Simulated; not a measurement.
Starting geometry of a relaxation of a model of amorphous In$_{9}$Ga$_{9}$Zn$_{9}$O$_{37}$, as a machine-learned potential (CHGNet) left it. It is a model cell: composition and starting density were chosen by hand, and all elements were melted together. Formal charges leave 2 holes over.

```xyz
64
Lattice="9.3151 0.0000 0.0000 0.0000 9.3151 0.0000 0.0000 0.0000 9.3151" Properties=species:S:1:pos:R:3 pbc="T T T"
In     2.1553     6.3536     8.9210
In     3.2606     0.1126     6.7368
In     5.8593     0.8444     4.0715
In     8.4256     5.2495     6.9826
In     9.3073     3.4470     0.3572
In     3.8329     2.2663     1.3717
In     4.9190     8.3067     0.8146
In     9.0430     1.6478     6.0963
In     2.4248     9.1219     3.3896
Ga     2.0670     6.1195     5.5286
Ga     0.2619     2.3138     3.2949
Ga     5.2877     4.8380     0.4850
Ga     3.6178     5.6533     2.8235
Ga     3.0320     2.9470     4.7099
Ga     6.4754     3.6494     4.9107
Ga     6.4030     8.4768     6.9698
Ga     6.3205     2.4926     7.9618
Ga     8.2845     7.0730     0.4628
Zn     5.7322     6.9991     4.3915
Zn     7.4564     5.1481     2.4937
Zn     1.3229     0.5555     0.3323
Zn     8.7349     7.8973     4.1757
Zn     7.4313     0.9107     1.1511
Zn     2.1404     3.1578     7.6179
Zn     4.5719     5.5463     7.1015
Zn     0.8467     5.8048     2.6900
Zn     0.3473     8.1832     7.3520
O      2.2282     7.5286     6.8749
O      0.7207     7.9737     0.0773
O      4.0159     9.2386     4.7544
O      3.2115     4.8630     4.5509
O      3.2618     2.1974     6.4226
O      6.9583     8.5388     4.8672
O      7.4150     2.5622     0.1196
O      7.8911     7.3749     7.5038
O      2.1554     7.0170     3.7611
O      9.2794     1.3401     1.7075
O      0.1663     6.1539     5.3987
O      7.0080     5.4725     0.6481
O      4.8553     7.0552     2.6369
O      8.5989     6.9208     2.4413
O      4.6817     4.1738     2.1000
O      2.5569     2.0319     3.0915
O      3.0408     9.2858     1.2956
O      4.9448     9.2044     8.0517
O      9.1747     4.0233     2.4308
O      1.1001     0.6421     7.4329
O      7.0608     1.0854     6.9234
O      1.9930     2.5140     0.1585
O      2.6569     5.0463     7.1959
O      6.7784     5.2879     4.2426
O      7.6961     2.2670     4.3426
O      7.0181     8.4438     0.5407
O      0.4980     0.2198     4.3955
O      4.7984     3.2314     8.8348
O      6.5332     4.0763     6.7972
O      4.9898     2.6885     4.5256
O      5.5528     0.9598     1.9534
O      4.3740     6.3403     9.0726
O      1.0052     2.9245     4.8954
O      5.3138     7.0435     6.2726
O      0.0804     5.5387     8.9437
O      0.0481     3.3542     7.4351
O      2.3119     5.4408     1.4968
```

Calculation: PBE, scalar-relativistic without spin-orbit coupling (plane waves to 420 eV, PAW). Sampling: the zone centre alone; Fermi-Dirac width 0.02 eV; no spin polarisation. One k-point is coarse where levels lie close to the Fermi energy, as here: forces can move by some tenths of an eV/Å on a denser mesh. The cell may change its volume and shape.

Neighbours within In-In 3.12 Å, In-Ga 2.90 Å, In-Zn 2.90 Å, In-O 2.62 Å, Ga-Ga 2.68 Å, Ga-Zn 2.68 Å, Ga-O 2.38 Å, Zn-Zn 2.68 Å, Zn-O 2.48 Å, O-O 1.58 Å count as bonded. Two cations that share two anions don't count as bonded, nor two that share one unless they lie closer than In-In 3.04 Å, In-Ga 2.82 Å, In-Zn 2.82 Å, Ga-Ga 2.61 Å, Ga-Zn 2.61 Å, Zn-Zn 2.61 Å.

**Question.** What does the relaxation do?

**Answer.** The energy falls by 6 meV/atom in 22 steps, and the largest force component goes from 0.49 to 0.013 eV/Å. The run converged. The volume changes by -1.2 %, to 798.6 Å³ (the energy change holds a step of up to some meV/atom where a fresh plane-wave basis is taken at the new cell). Stress components of up to 0.0 GPa stay. Mean coordination at one set of cut-offs (metal atoms count anions alone where O, N, F or Cl are present): In 5.56 to 5.56, Ga 4.89 to 4.56, Zn 4.11 to 4.33, O 3.54 to 3.51. A later run seeded with moments kept them and lay lower, so this end isn't the lowest state found.

**Question.** Which 6 atoms move most, and how (Å, apart from the cell's own change and a common shift)?

**Answer.** 
| atom | dx | dy | dz |
|---|---|---|---|
| O54 | 0.11 | -0.19 | 0.38 |
| O37 | 0.08 | -0.28 | 0.30 |
| Zn19 | -0.31 | 0.17 | 0.02 |
| O34 | 0.20 | -0.24 | -0.09 |
| In5 | -0.17 | 0.25 | -0.08 |
| Zn20 | -0.17 | 0.24 | 0.11 |
